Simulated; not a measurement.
Take Ba in the bcc (W type) structure (space group Im-3m, No. 229; a = 5.069 Å) as the base.

It is then changed as follows: Be replaces 50.0 % of the Ba, ordered in a cell of 4 atoms (starting symmetry Fd-3m) and fully relaxed.

The other end (x = 1) is Be in the bcc (W type) structure (space group Im-3m, No. 229; a model cell, its experimental status unchecked): 7.81 Å³/atom, gap zero; this end may not be an ambient phase.

Levels (PAW): r2SCAN (500 eV, spin-orbit coupling left out); HSE06+SOC (420 eV, spin-orbit coupling included).

The geometry is relaxed with r2SCAN.

| Property | Result |
|---|---|
| r2SCAN band gap | 0.14 eV |

Task: Predict the band gap from HSE06+SOC.

Result: The band gap goes up by 0.06 eV, from 0.14 eV to 0.20 eV.

Single points use the geometry relaxed with r2SCAN. HSE06 was sampled on its mesh, a few special points and the semilocal edge points, so its gap is an upper bound. The spin-orbit shifts are approximate. Each cell is one ordered arrangement of few atoms, which overstates ordering effects compared with a random alloy. Stability against distortions was not tested. This is not the structure that Be has at room temperature and ambient pressure.
